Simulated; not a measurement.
Response to strain in CdS

The parent structure is CdS in the zinc blende structure (space group F-43m, No. 216; a = 5.927 Å). Axes: x, y, z lie along the cube axes.

Strains are applied to the cell and any free atomic positions relax; under biaxial strain the out-of-plane vector relaxes too; under stress the whole cell relaxes.

Method: plane-wave PAW DFT at the PBE level (unnamed code 420 eV), no SOC, earlier PAW set.

Notes on the quantities. energy relative to the base: free energy F.

```tsv
change	energy relative to the base	space group	band gap	electron mass
base	0 meV/atom	F-43m (No. 216)	1.04 eV	0.12 mₑ (at Γ)
biaxial strain −2.41 %, plane normal [001], relaxed out of plane	+4.7 meV/atom	I-4m2 (No. 119)	1.01 eV	0.12 mₑ out of plane, 0.12 mₑ in plane (at Γ)
biaxial strain +2.39 %, plane normal [110], relaxed out of plane	+7.9 meV/atom	Imm2 (No. 44)	0.86 eV	–
isotropic strain −0.73 %	+2.1 meV/atom	F-43m (No. 216)	1.09 eV	0.12 mₑ (at Γ)
isotropic strain +1.96 %	+14 meV/atom	F-43m (No. 216)	0.91 eV	0.11 mₑ (at Γ)
isotropic strain +4.69 %	+73 meV/atom	F-43m (No. 216)	0.73 eV	0.094 mₑ (at Γ)
uniaxial strain ε_xx = −5.45 %	+17 meV/atom	I-4m2 (No. 119)	1.06 eV	0.12 mₑ along x, 0.13 mₑ across (at Γ)
uniaxial stress, 1 GPa compression along z	+3.5 meV/atom	I-4m2 (No. 119)	0.95 eV	0.11 mₑ along z, 0.12 mₑ across (at Γ)
uniaxial stress, 8 GPa compression along x	+0.237 eV/atom	I-4m2 (No. 119)	zero	–
tensor shear ε_xy = −0.95 %	+0.8 meV/atom	Imm2 (No. 44)	1.00 eV	0.12 mₑ (at Γ)
```

A biaxial case was relaxed in a doubled cell and then solved in the primitive one. A case with no gap was solved on a k-mesh chosen for an insulator, which is coarse for it. Effective masses come from finite differences of ±0.01 Å⁻¹. Stability under load was not tested beyond the relaxation. All final runs are without spin polarisation. Under uniaxial stress, 8 GPa compression along x the cell changed shape so far that it is another structure. The zero or small gap of CdS under uniaxial stress, 8 GPa compression along x can change with the level of theory.
